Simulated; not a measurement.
The parent structure is SnS in the GeS type structure (space group Pnma, No. 62; a = 11.155 Å, b = 4.000 Å, c = 4.261 Å).

Method: PBE-D3(BJ), PAW, 420 eV (spin-orbit coupling left out).

For the base:

The volume per atom is 23.77 Å³.

Now apply this change: the layers are restacked (one layer a cell, next layer not shifted, start Pmn2_1; a/√3 is a third of the long diagonal of a hexagonal layer's cell, and shifts in brackets are in units of the in-plane vectors) and relaxed.

Starting cell:

```yaml
crystal:
  lattice:
    - [-3.99977, 0.00000, 0.00000]
    - [0.00000, -4.26144, 0.00000]
    - [0.00000, 0.00000, 5.57748]
  atoms:
    - { symbol: Sn, position: [0.25000, 0.11182, 0.00000] }
    - { symbol: S, position: [0.75000, 0.52473, 0.05744] }
    - { symbol: S, position: [0.25000, 0.02473, 0.46893] }
    - { symbol: Sn, position: [0.75000, 0.61182, 0.52637] }
```

**Question.** How does this affect the energy relative to the base and volume per atom?

**Answer.** The energy rises by 44 meV/atom; the volume per atom goes up by 0.27 Å³, from 23.77 Å³ to 24.04 Å³. The layers don't survive the relaxation: they join into a slightly distorted rock-salt structure (4.08 × 5.78 × 4.08 Å) with six S neighbours around each Sn, so the energy is that of this change of structure, not of a stacking fault between intact layers.

Whether these cells are dynamically stable was not tested. The D3 term's C6 switches between coordination references near this geometry, which can add small steps to energies.
